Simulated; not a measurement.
Results of PBE (PAW) for Ti5Si3 (P6₃/mcm, No. 193).

Settings: plane-wave cutoff 500 eV, no spin polarisation, scalar-relativistic PAW data made under PBE.

Computed at the level's own relaxed cell.

Problem. What does this level give for the equilibrium volume per atom, equilibrium lattice constant a and c axis length?

Solution. 
* **equilibrium volume per atom**: 15.50 Å³/atom
* **equilibrium lattice constant a**: 7.470 Å
* **c axis length**: 5.131 Å

The result took very roughly 6 core-minutes.
